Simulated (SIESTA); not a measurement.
# Variants of one calculation on Y6FeSb2 (P-62m, 9 atoms in the cell)

```xyz
9
Lattice="8.2340 0.0000 0.0000 -4.1170 7.1309 0.0000 0.0000 0.0000 4.1507" Properties=species:S:1:pos:R:3 pbc="T T T"
Y     -3.1546     5.4639     0.0000
Y      6.3091     0.0000     0.0000
Y      0.9624     1.6670     0.0000
Y      2.4776     4.2913     2.0753
Y     -1.6394     2.8396     2.0753
Y      3.2789     0.0000     2.0753
Fe     0.0000     0.0000     2.0753
Sb     4.1170     2.3770     0.0000
Sb     0.0000     4.7539     0.0000
```
Moments meant for the start (each program seeds them in its own way; μB, in the order of the atoms Y Y Y Y Y Y Fe Sb Sb): 0.0 0.0 0.0 0.0 0.0 0.0 4.0 0.0 0.0.

Base run A: LDA PW92, numerical atomic orbitals DZP, PseudoDojo LDA standard norm-conserving potentials (rewritten from UPF to PSML) (SIESTA), self-consistent single point.

Its settings: XC.functional = LDA; XC.authors = PW92; potentials = PseudoDojo LDA standard; PAO.BasisSize = DZP; PAO.EnergyShift = 0.005 Ry; MeshCutoff = 400 Ry; kgrid.MonkhorstPack = 4 4 7; OccupationFunction = FD; ElectronicTemperature = 136 meV; Spin = polarized; DM.InitSpin = [1 +0.00, 2 +0.00, 3 +0.00, 4 +0.00, 5 +0.00, 6 +0.00, 7 +4.00, 8 +0.00, 9 +0.00]; MaxSCFIterations = 150; SCF.Mixer.Method = Broyden; SCF.Mixer.Weight = 0.1; SCF.Mixer.History = 8; SCF.DM.Tolerance = 1.0E-04.

The starting cell comes from a database of computed structures (which also holds hypothetical and non-ambient phases and stackings), without a prior relaxation at this level. With one Fe atom in the cell, the Fe moments can only be parallel to each other. In run A the Y atoms carry small moments opposite to that of Fe (about 1.2 μB), so the net moment is much smaller than the Fe moment. Values carry the incompleteness of an atom-centred basis. In the base run, with a pressure of about -5 GPa the cell is away from its equilibrium volume at this level.

ΔF is the free energy per atom less that of run A. A dash stands where there is no value to compare (another basis size, another energy zero or no entropy term, no result, no spin, no clean gap, or a mesh too coarse for one). Total energies depend on the potentials, the functional and any Hubbard or dispersion term, so they are compared only between runs that share all of them.

Run A gave: pressure (GPa) -4.83; largest force (eV/Å) 0.078; size of the net moment (μB/atom) 0.05; k-points 60; basis size 169.

Runs:
- B: kgrid.MonkhorstPack: 4 4 7 → 5 5 9
- C: kgrid.MonkhorstPack: 4 4 7 → 3 3 5 shifted by 0.5 0.5 0.5
- D: kgrid.MonkhorstPack: 4 4 7 → 3 3 6; ElectronicTemperature: 136 meV → 300 meV
- E: SCF.DM.Tolerance: 1.0E-04 → default; SCF.DM.Converge: default → false; SCF.H.Converge: default → false; SCF.FreeE.Converge: default → true; SCF.FreeE.Tolerance: default → 1.0E-02 eV
- F: MeshCutoff: 400 Ry → 320 Ry
- G: MeshCutoff: 400 Ry → 240 Ry
- H: PAO.BasisSize: DZP → SZP
- I: MaxSCFIterations: 150 → 300; SCF.Mixer.Method: Broyden → Pulay; SCF.Mix: default → density

**Question.** What does run D change against A?

**Answer.** The free energy falls by 124 meV/atom, the pressure goes from -4.83 to -4.41 GPa, the largest force goes from 0.078 to 0.124 eV/Å and the size of the net moment rises from 0.05 to 0.07 μB/atom.

**Question.** What does run H change against A?

**Answer.** The pressure goes from -4.83 to -3.62 GPa, the largest force goes from 0.078 to 0.143 eV/Å and the size of the net moment rises from 0.05 to 0.07 μB/atom.

```
run  ΔF (meV/atom)  pressure (GPa)  largest force (eV/Å)  size of the net moment (μB/atom)  k-points  basis size
---  -------------  --------------  --------------------  --------------------------------  --------  ----------
A             0.00           -4.83                 0.078                              0.05        60         169
B             0.05           -4.82                 0.079                              0.05       113         169
C            -1.07           -4.80                 0.072                              0.05        27         169
D           -124.3           -4.41                 0.124                              0.07        32         169
E             1.52           -4.71                 0.058                              0.06        60         169
F             0.01           -4.83                 0.076                              0.05        60         169
G             0.01           -4.82                 0.077                              0.05        60         169
H                –           -3.62                 0.143                              0.07        60         119
I             0.00           -4.84                 0.079                              0.05        60         169
```
